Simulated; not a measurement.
Take KF in the rock salt structure (space group Fm-3m, No. 225; a = 5.421 Å) as the base. Axes: x, y, z lie along the cube axes.

Method: PBE (plane waves to 420 eV, PAW, no spin-orbit coupling).

Strains are applied to the cell and any free atomic positions relax; under biaxial strain the out-of-plane vector relaxes too.

One change was made to it. Results:

```json
[
 {"quantity": "valence-band top at Γ (three highest levels, from the VBM)", "base": "0.00, 0.00, 0.00 eV", "after": "0.00, -0.04, -0.04 eV"},
 {"quantity": "energy relative to the base (free energy F)", "base": "0 meV/atom", "after": "+2.6 meV/atom"}
]
```

Problem. Which change produced these results?
(A) biaxial strain +0.42 %, plane normal [111], relaxed out of plane
(B) biaxial strain −0.42 %, plane normal [111], relaxed out of plane
(C) biaxial strain +1.25 %, plane normal [111], relaxed out of plane
(D) biaxial strain +2.08 %, plane normal [111], relaxed out of plane

Solution. D, biaxial strain +2.08 %, plane normal [111], relaxed out of plane. For comparison, the valence-band top at Γ in the other runs: biaxial strain −0.42 %, plane normal [111], relaxed out of plane gives 0.00, 0.00, -0.01 eV; biaxial strain +1.25 %, plane normal [111], relaxed out of plane gives 0.00, -0.02, -0.02 eV; biaxial strain +0.42 %, plane normal [111], relaxed out of plane gives 0.00, -0.01, -0.01 eV.

The levels and masses belong to the bands next to the band gap. Whether these cells are dynamically stable was not tested.

The program is a first-principles code.
